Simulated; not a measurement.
**Unnamed-code run on FeBiO3 (R3c, 10 atoms in the cell): self-consistent single point**

Computed with PBE+U, harder PAW files (source: dft) (plane waves; the unnamed code).

Input as run:

Unnamed-code input:
```yaml
crystal:
  lattice:
    - [2.835971, 1.637348, 4.705276]
    - [-2.835971, 1.637348, 4.705276]
    - [0.000000, -3.274698, 4.705276]
  atoms:
    - { symbol: Fe, position_ang: [-0.000000, -0.000000, 3.152629], spin: 4.0 }
    - { symbol: Fe, position_ang: [-0.000000, -0.000001, 10.210543], spin: 4.0 }
    - { symbol: Bi, position_ang: [0.000000, -0.000001, 7.042852] }
    - { symbol: Bi, position_ang: [-0.000000, -0.000002, 14.100766] }
    - { symbol: O, position_ang: [-2.406832, 0.087794, 6.374049] }
    - { symbol: O, position_ang: [1.127384, -2.128276, 6.374049] }
    - { symbol: O, position_ang: [1.279448, 2.040479, 6.374049] }
    - { symbol: O, position_ang: [1.556523, 0.403130, 8.726687] }
    - { symbol: O, position_ang: [-0.429139, -1.549555, 8.726687] }
    - { symbol: O, position_ang: [-1.127384, 1.146421, 8.726687] }
basis:
  ecutwfc: 68.4 Ry
kpoints:
  mp_grid: { grid: [3, 3, 3] }
hamiltonian:
  xc: pbe
  pseudopotentials: { kind: paw, source: dft }
  hubbard:
    sites:
      - { species: Fe, l: d, u_eff: 5.3 }
    projectors: ortho-atomic
magnetization:
  spin_polarized: true
scf:
  occupations: { method: gaussian, width: 0.0037 Ry }
output:
  forces: true
  eigenvalues: true
  stress: true
```

Output, abridged:

```
WARN dft: RAYON_NUM_THREADS=1 ignored (pool sized by the plan → 1); use --threads N
Pseudopotentials: kind: paw
Pseudopotential: Fe, paw, valence charge 16
Pseudopotential: Bi, paw, valence charge 23
Pseudopotential: O, paw, valence charge 6
Crystal: 10 atoms, lattice volume = 131.093 Å³
Basis set: ecut = 930.6294096127897 eV, 8459 PW (Γ), exchange–correlation on 128×128×128 points (8 copies of the dense FFT grid, shifted against one another)
Bands: 74, of which v1, the nominal top of the filled ones, is band 57 counted from 1 (56 counted from 0)
Symmetry: 6 space group operations
Space group: R3c (ITA 161), of the structure as read, at distance tolerance 5.1e-5 Å
Magnetic group: BNS 161.69 (UNI 1299), of the structure as read, at distance tolerance 5.1e-5 Å
k-points: 6 of 27 (time reversal used)
Initial density: superposition of atomic densities (chi_scale 0.1, normalization cell, long waves kept (reshape's long-wave potential 0.01 eV rms))
Starting moments: Σ|m| = 8 μB on 2 of 10 sites
Initial wavefunctions: pseudopotential atomic-orbital guess
Eigensolver: davidson
Functional: x = pbe(κ = 0.804, μ = 0.2195149727645171), c = pbe(β = 0.06672455060314922)
SCF iter   1: F=—  HF=-44510.187330 eV  |F-HF|=—  |Δ(HF+E_count)|=         —  Δρ=5.05e-2 (↑5.05e-2 ↓4.66e-2)  dr2=6.70e0  dr2_m=1.06e0  M=10.000 μB ∫|m|=10.000 μB  β_m=1.00  ethr=3.10e-3  ⟨swp⟩=6.0  Hψ=3002  notcnv=0  defer=19
all-band conjugate gradients solve this SCF's bands
preconditioner: auto → Resta (q_TF=auto, 2.666 Å⁻¹)
spin=Collinear: Resta preconditioning applied to the charge; magnetization (m = ρ↑ − ρ↓) channel mixes plain (no charge-response kernel on spin).
SCF iter   2: F=—  HF=-44509.996266 eV  |F-HF|=—  |Δ(HF+E_count)|=   1.91e-1  Δρ=3.04e-2 (↑2.49e-2 ↓3.04e-2)  dr2=1.92e0  dr2_m=4.47e-1  M=10.000 μB ∫|m|=10.013 μB  β_m=1.00  ethr=3.10e-3  ⟨swp⟩=2.4  Hψ=1473  notcnv=0  defer=99
   [... lines left out ...]
SCF iter  11: F=—  HF=-44510.024933 eV  |F-HF|=—  |Δ(HF+E_count)|=   2.09e-4  Δρ=1.78e-4 (↑6.80e-5 ↓1.78e-4)  dr2=3.60e-5  dr2_m=8.43e-6  M=10.000 μB ∫|m|=10.009 μB  β_m=0.88  ethr=4.79e-8  ⟨swp⟩=2.0  Hψ=1494  notcnv=0  defer=99
SCF iter  12: F=—  HF=-44510.024964 eV  |F-HF|=—  |Δ(HF+E_count)|=   3.03e-5  Δρ=7.18e-5 (↑4.63e-5 ↓7.18e-5)  dr2=1.15e-5  dr2_m=1.08e-6  M=10.000 μB ∫|m|=10.009 μB  β_m=0.83  ethr=3.16e-8  ⟨swp⟩=2.0  Hψ=1257  notcnv=0  defer=99
SCF iter  13: F=—  HF=-44510.024962 eV  |F-HF|=—  |Δ(HF+E_count)|=   1.34e-6  Δρ=1.65e-5 (↑1.26e-5 ↓1.65e-5)  dr2=6.33e-7  dr2_m=8.64e-8  M=10.000 μB ∫|m|=10.009 μB  β_m=0.88  ethr=1.01e-8  ⟨swp⟩=2.0  Hψ=1413  notcnv=0  defer=99
SCF iter  14: F=-44510.024962 eV  HF=-44510.024962 eV  |F-HF|=6.26e-9  |Δ(HF+E_count)|=   7.49e-8  Δρ=3.43e-6 (↑1.02e-6 ↓3.43e-6)  dr2=1.70e-8  dr2_m=3.51e-9  M=10.000 μB ∫|m|=10.009 μB  ethr=8.77e-11  ⟨swp⟩=8.7  Hψ=3880  notcnv=0
SCF 1 converged in 14 iterations: F = -44510.024962 eV  dr2 = 1.70e-8
WARN: an SCF from antiferromagnetic starting moments (-4.07, 4.07, 0.00, 0.00, 0.00, 0.00, 0.00, 0.00, 0.00, 0.00 Bohr magnetons, atom by atom) was not made, …
SCF converged after 14 iterations
Magnetization: 10.0000 μB (62.0000 up, 52.0000 down)
Absolute magnetization: 10.0088 μB (∫|ρ↑−ρ↓|, with the PAW one-centre terms)
Spin contamination: 0.0103 ħ² per cell (⟨S²⟩ above its minimum at these occupations)
Per-site moments (μB) at R_I (Å): [(3.9448160013572973, 0.8161937430241344), (3.944816001357299, 0.8161937430241344), (0.008276693932090138, 0.9603880993242497), (0.008276693932089291, 0.9603880993242497), (0.1902581285081883, 0.8161937430241344), [...]
Free energy (F): -44510.024962 eV
Harris-Foulkes:  -44510.024962 eV  (|F-HF|=6.26e-9)
Internal energy: -44510.024962 eV  (E = F + TS)
E sigma→0 (E₀):  -44510.024962 eV
Fermi energy:    12.039061 eV
--- Per-component energies (eV) ---
  E_band       = -2298.000016
  E_kinetic    = 3807.699816
  E_local      = -19564.905689  (includes V_loc(G=0)·N_el)
  E_nonlocal   = 4493.681390
  E_hartree    = 6496.532851
  E_xc         = -2334.672850
  E_vxc        = -1620.331900  (∫ρ·V_xc dr)
  E_hubbard    = 3.377391  (on-site DFT+U / exact-exchange correction)
  E_vhub       = -23.700286  (the Hubbard potential's part of the band-sum identity)
  E_paw        = -24095.512235  (= ΣΔE_a)
  E_vpaw       = -2383.510883  (= ΣTr[D̂ρ^β])
  E_aug_tail   = -0.000013  (compensation charges beyond the density's cutoff)
  E_ewald      = -13316.225623
  E_smearing   = -0.000000  (= −TS)
   [... lines left out ...]
       -0.788196       0.000000       0.000000
        0.000000      -0.788196      -0.000000
       -0.000000      -0.000000      -0.119351
  P = ⅓ Tr σ = -0.5652 GPa (-5.652 kbar)
  The stress holds the Pulay correction. Without it, at fixed plane waves, as pw.x and ABINIT print it: P = -0.5707 GPa
--- Band table (eV; the first three rows and the last of 12) ---
  k-point 0 ↑: bands = ["-141.3747", "-141.3746", "-80.5669", "-80.5668", "-79.5166", "-79.5166", "-79.5165", "-79.5165", "-79.4916", "-79.4914", "-46.5665", "-46.5658", "-46.4744", "-46.4744", "-46.4737", "-46.4737", "-11.0901", "-11.0901", [...]
  k-point 1 ↑: bands = ["-141.3748", "-141.3747", "-80.5669", "-80.5668", "-79.5165", "-79.5165", "-79.5165", "-79.5165", "-79.4915", "-79.4915", "-46.5664", "-46.5660", "-46.4742", "-46.4742", "-46.4739", "-46.4739", "-11.0619", "-11.0614", [...]
  k-point 2 ↑: bands = ["-141.3748", "-141.3746", "-80.5669", "-80.5669", "-79.5165", "-79.5165", "-79.5165", "-79.5165", "-79.4915", "-79.4915", "-46.5664", "-46.5660", "-46.4744", "-46.4741", "-46.4740", "-46.4736", "-11.0878", "-11.0327", [...]
  k-point 5 ↓: bands = ["-141.3724", "-141.3724", "-79.5142", "-79.5142", "-79.5142", "-79.5142", "-79.4890", "-79.4890", "-75.5221", "-75.5221", "-41.6180", "-41.6180", "-41.5503", "-41.5503", "-41.5496", "-41.5496", "-11.0450", "-11.0411", [...]
Occupation matrices written to occupation_matrices
```

The run converged in 14 iterations.

The starting cell comes from a database of computed structures (which also holds hypothetical and non-ambient phases and stackings), without a prior relaxation at this level. Its lattice was rescaled by a random factor within 2.5 % of one. Spin-orbit coupling is off. The magnetic order is the one reached from the typed start; others were not searched systematically. With U or open f shells several self-consistent states can exist. The program warned that, by what it read of turns of the moments, another magnetic order lies lower. The unnamed code's pressure includes its estimate of the finite-basis (Pulay) stress.

These are the values that this program gave, and no reference: magnets with a U can end in a higher state.

Cost on one core of a shared machine: roughly 30 s.
